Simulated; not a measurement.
KNbO3, point defects

The reference is a 15-atom supercell of KNbO3 in the cubic perovskite structure (space group Pm-3m, No. 221) at its relaxed geometry.

```
KNbO3
1.0
    3.99620    -3.99620    -3.99620
    0.00000     3.99620    -3.99620
    3.99620     0.00000     3.99620
K Nb O
3 3 9
Direct
  0.00000   0.00000   0.00000
  0.66667   0.66667   0.33333
  0.33333   0.33333   0.66667
  0.83333   0.33333   0.66667
  0.50000   0.00000   0.00000
  0.16667   0.66667   0.33333
  0.66667   0.16667   0.33333
  0.33333   0.83333   0.66667
  0.00000   0.50000   0.00000
  0.00000   0.50000   0.50000
  0.66667   0.16667   0.83333
  0.33333   0.83333   0.16667
  0.00000   0.00000   0.50000
  0.66667   0.66667   0.83333
  0.33333   0.33333   0.16667
```

One neutral defect a cell, atoms relaxed at fixed cell.

Method: r2SCAN (PAW, no SOC).

```tsv
case	pressure	largest displacement of a host atom from its site in the perfect cell
perfect supercell	0.0 GPa	–
K vacancy	___	0.16 Å
Zr on a Nb site	9.1 GPa	___
Te on a O site, symmetric start	26.1 GPa	0.53 Å
```

Task: Complete the table.

Result: 
- K vacancy, pressure: -0.7 GPa
- Zr on a Nb site, largest displacement of a host atom from its site in the perfect cell: 0.06 Å

Other magnetic states of the defect cells were not ruled out. The cell is small, so the values are those of an ordered compound at a high defect concentration; dilute-limit values will differ. A case with no gap was solved on a k-mesh chosen for an insulator, which is coarse for it. Defects with a symmetric start kept the site's symmetry and may sit on a saddle; the others started slightly shaken. Seeded moments were not kept for Zr on a Nb site and Te on a O site. No Hubbard U is applied. Many cubic perovskites are stable only at high temperature; the perfect cell was held cubic. The cell with the K vacancy relaxed to a polar structure (space group Cm), so its displacement and pressure include a polar distortion of the host, not only the relaxation around the vacancy. This is not the structure that KNbO3 has at room temperature and ambient pressure.
